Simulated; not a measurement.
Starting structure for C on the 1x1 (10-10) surface of wurtzite GaN (cut with top plane Ga + N), one in a 2x1 cell, started at the site 'top Ga'.

Host crystal: wurtzite GaN, with a band gap (PBE, scalar-relativistic without spin-orbit coupling).

```xyz
33
Lattice="6.4370 0.0000 0.0000 0.0000 5.2431 0.0000 0.0000 0.0000 28.5000" Properties=species:S:1:pos:R:3 pbc="T T T"
Ga     1.6092     5.3905     9.8846
Ga     4.8277     5.3905     9.8846
N      1.6092     1.9573     9.6229
N      4.8277     1.9573     9.6229
Ga     0.0000     2.5832    10.4285
Ga     3.2185     2.5832    10.4285
N      0.0000     4.5528    10.5107
N      3.2185     4.5528    10.5107
Ga     0.0000     5.2433    12.4420
Ga     3.2185     5.2433    12.4420
N      0.0000     1.9626    12.3899
N      3.2185     1.9626    12.3899
Ga     1.6092     2.5945    13.2937
Ga     4.8277     2.5945    13.2937
N      1.6092     4.5739    13.3201
N      4.8277     4.5739    13.3201
Ga     1.6092     5.2160    15.2063
Ga     4.8277     5.2160    15.2063
N      1.6092     1.9523    15.1799
N      4.8277     1.9523    15.1799
Ga     0.0000     2.6217    16.0580
Ga     3.2185     2.6217    16.0580
N      0.0000     4.5842    16.1101
N      3.2185     4.5842    16.1101
Ga     0.0000     5.2047    18.0715
Ga     3.2185     5.2047    18.0715
N      0.0000     1.9312    17.9893
N      3.2185     1.9312    17.9893
Ga     1.6092     2.7690    18.6154
Ga     4.8277     2.7690    18.6154
N      1.6092     4.5788    18.8771
N      4.8277     4.5788    18.8771
C      1.6092     2.7690    20.6370
```

Method: PBE (plane waves to 420 eV, PAW).

Slab: 33 atoms, 9.3 Å thick at the start under the adsorbate (thin: gaps and levels are the slab's own); k 3x4x1, smearing 0.01 eV, dipole-corrected; 16 atoms held, the rest relaxed; symmetry of the start imposed; spin-polarised, no spin-orbit, no U, no dispersion correction. Held atoms (counted from 1): 1, 2, 3, 4, 5, 6, 7, 8, 9, 10, 11, 12, 13, 14, 15, 16.

Task: Which atoms move most when this structure relaxes, how far, and what energy is gained?

Result: the energy falls by 3.77 eV; the adsorbate paired with a surface N atom. The run ends with a moment of 0.0 μB a cell. At the end it is bonded to N. In PBE it is, or lies within 0.03 eV of, the lowest of the starts that converged. Moves over a fifth of the largest (Å, atoms counted from 1):

```tsv
atom	Δx	Δy	Δz
C33	0.00	1.78	-0.59
Ga29	0.00	-0.64	1.00
```

Path of the relaxation:

| step | E − E_final (eV) |
|---|---|
| 1 | 3.770 |
| 4 | 2.948 |
| 6 | 2.050 |
| 9 | 0.836 |
| 11 | 0.370 |
| 15 | 0.137 |
| 17 | 0.048 |
| 22 | 0.000 |
